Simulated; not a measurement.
# KF: pressure series

Take KF in the rock salt structure (space group Fm-3m, No. 225) as the base.

```
KF
1.0
    0.00000     2.65916     2.65916
    2.65916     0.00000     2.65916
    2.65916     2.65916     0.00000
F K
1 1
Direct
  0.00000   0.00000   0.00000
  0.50000   0.50000   0.50000
```

Cell and atoms are relaxed at each pressure.

Level of theory: r2SCAN (PAW; 500 eV plane waves; no spin-orbit coupling).

```json
[
 {"change": "base", "band gap": "6.91 eV", "volume per atom": "18.80 Å³", "electron mass": "0.54 mₑ (at Γ)", "gap character": "direct at Γ"},
 {"change": "pressure −2 GPa", "band gap": "6.56 eV", "volume per atom": "20.10 Å³", "electron mass": "0.55 mₑ (at Γ)", "gap character": "direct at Γ"},
 {"change": "pressure −1 GPa", "band gap": "6.74 eV", "volume per atom": "19.39 Å³", "electron mass": "0.55 mₑ (at Γ)", "gap character": "direct at Γ"},
 {"change": "pressure 0.9 GPa", "band gap": "7.04 eV", "volume per atom": "18.35 Å³", "electron mass": "0.54 mₑ (at Γ)", "gap character": "direct at Γ"},
 {"change": "pressure 2.1 GPa", "band gap": "7.20 eV", "volume per atom": "___", "electron mass": "0.54 mₑ (at Γ)", "gap character": "direct at Γ"},
 {"change": "pressure 4.5 GPa", "band gap": "7.49 eV", "volume per atom": "17.02 Å³", "electron mass": "0.53 mₑ (at Γ)", "gap character": "direct at Γ"},
 {"change": "pressure 9 GPa", "band gap": "7.91 eV", "volume per atom": "15.89 Å³", "electron mass": "0.52 mₑ (at Γ)", "gap character": "–"},
 {"change": "pressure 15 GPa", "band gap": "8.34 eV", "volume per atom": "___", "electron mass": "0.52 mₑ (at Γ)", "gap character": "indirect, X → Γ"},
 {"change": "pressure 22.5 GPa", "band gap": "8.65 eV", "volume per atom": "13.90 Å³", "electron mass": "1.2 mₑ along k, 0.55 mₑ across (at X)", "gap character": "direct at X"},
 {"change": "pressure 30 GPa", "band gap": "8.50 eV", "volume per atom": "___", "electron mass": "1.2 mₑ along k, 0.53 mₑ across (at X)", "gap character": "direct at X"}
]
```

Task: What belongs in the blanks?

Result: 
- pressure 2.1 GPa, volume per atom: 17.84 Å³
- pressure 15 GPa, volume per atom: 14.84 Å³
- pressure 30 GPa, volume per atom: 13.20 Å³

Load acts through the strain it causes; cell and atoms are relaxed under it. Effective masses come from finite differences of ±0.01 Å⁻¹. Along k means along the line from Γ to the band edge. Whether these cells are dynamically stable was not tested. No other phases were tried under pressure.
